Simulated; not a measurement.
Levels about the gap of amorphous Hf18O37Ca (56 atoms in a cell of 727 Å³, 8.78 g/cm³; zone centre alone, so wide bands show as single levels with stretches between that a denser mesh fills), at the geometry that PBE relaxed, where it gives -0.5 GPa on a denser mesh. The participation number counts the atoms over which a state spreads; weights are charges in smoothed Voronoi cells. The levels come from a single point, so bond lengths are those of that geometry. Method of the levels: PBE, scalar-relativistic without spin-orbit coupling. Sampling: the zone centre alone; Fermi-Dirac width 0.02 eV; no spin polarisation. At PBE the levels at the filled edge of the gap mostly spread over fewer atoms than those at the empty edge, but none sits on a single atom.

The cell was made by melting and quenching with the CHGNet potential and then relaxed with DFT. O atoms were pushed apart under 1.9 Å during the dynamics, to hinder bonds among them. The hot cell started wider than the set density and was brought back towards it in steps. It is the lowest in DFT energy of 2 quenches. It is a model cell: composition and starting density were chosen by hand, and all elements were melted together. No dispersion term was used. Its density started from a set value of 8.78 and ended at 8.78 g/cm³. The quench (nominally 300 K/ps over its main leg) was far faster than any real one, so the model tends to hold more defects than a real film. A cell of this size samples the disorder only roughly. The volume was held where the preparation left it and the shape relaxed, at a PBE pressure of -0.5 GPa (tension). Stress components on the final sampling reach 0.6 GPa.

```csv
"E - E(highest filled), eV",filling,participation number,largest on,weight O,weight Hf,weight Ca
-0.39,filled,14.7,"O, 3 neighbours",0.95,0.05,0.00
-0.35,filled,19.3,"O, 2 neighbours",0.94,0.06,0.00
-0.28,filled,22.5,"O, 3 neighbours",0.95,0.05,0.00
-0.27,filled,16.3,"O, 3 neighbours",0.95,0.04,0.00
-0.14,filled,10.8,"O, 4 neighbours",0.95,0.05,0.01
-0.10,filled,15.2,"O, 3 neighbours",0.95,0.05,0.00
0.00,filled,10.1,"O, 3 neighbours",0.95,0.05,0.00
3.93,empty,22.6,"Hf, 7 neighbours",0.42,0.57,0.01
4.11,empty,22.5,"Hf, 7 neighbours",0.40,0.59,0.01
4.25,empty,20.8,"Hf, 7 neighbours",0.41,0.58,0.00
4.40,empty,32.3,"Hf, 6 neighbours",0.40,0.60,0.01
4.49,empty,27.9,"Hf, 6 neighbours",0.37,0.63,0.00
4.55,empty,28.5,"Hf, 7 neighbours",0.42,0.58,0.00
4.62,empty,26.9,"Hf, 7 neighbours",0.38,0.62,0.00
```

Most localised among these is the filled level at +0.00 eV, which still spreads over about 10 atoms and is largest on an O atom with 3 neighbours (Hf 2.08 Å, Hf 2.11 Å, Hf 2.36 Å).
